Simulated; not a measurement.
Start of a relaxation of (ZnS)4/(ZnTe)4 zinc blende (001) superlattice on ZnTe:

```
CELL_PARAMETERS angstrom
      4.36992     0.00000     0.00000
      0.00000     4.36992     0.00000
      0.00000     0.00000    22.23800
ATOMIC_POSITIONS crystal
  Zn 0.00000 0.00000 0.00000
  S  0.50000 0.00000 0.05552
  Zn 0.50000 0.50000 0.11105
  S  0.00000 0.50000 0.16657
  Zn 0.00000 0.00000 0.22210
  S  0.50000 0.00000 0.27762
  Zn 0.50000 0.50000 0.33315
  S  0.00000 0.50000 0.38867
  Zn 0.00000 0.00000 0.44419
  Te 0.50000 0.00000 0.51367
  Zn 0.50000 0.50000 0.58315
  Te 0.00000 0.50000 0.65262
  Zn 0.00000 0.00000 0.72210
  Te 0.50000 0.00000 0.79157
  Zn 0.50000 0.50000 0.86105
  Te 0.00000 0.50000 0.93052
```

Computed with PBE (plane waves to 420 eV, PAW). No spin–orbit coupling. Its k-point mesh 6×6×1, Fermi–Dirac width 0.01 eV.

Held fixed: cell quantities a, b, angles; free forces relaxed under 0.02 eV/Å.

Problem. What does it relax into, and how much energy is released?

Solution. The energy falls by 0.160 eV, and the end has space group P-4m2, which the start had and the run cannot lower.

```
CELL_PARAMETERS angstrom
      4.36992     0.00000     0.00000
      0.00000     4.36992     0.00000
      0.00000     0.00000    21.39730
ATOMIC_POSITIONS crystal
  Zn 0.00000 0.00000 0.00952
  S  0.50000 0.00000 0.06402
  Zn 0.50000 0.50000 0.11691
  S  0.00000 0.50000 0.16934
  Zn 0.00000 0.00000 0.22210
  S  0.50000 0.00000 0.27485
  Zn 0.50000 0.50000 0.32728
  S  0.00000 0.50000 0.38018
  Zn 0.00000 0.00000 0.43467
  Te 0.50000 0.00000 0.50619
  Zn 0.50000 0.50000 0.57788
  Te 0.00000 0.50000 0.65002
  Zn 0.00000 0.00000 0.72210
  Te 0.50000 0.00000 0.79418
  Zn 0.50000 0.50000 0.86632
  Te 0.00000 0.50000 0.93801
```
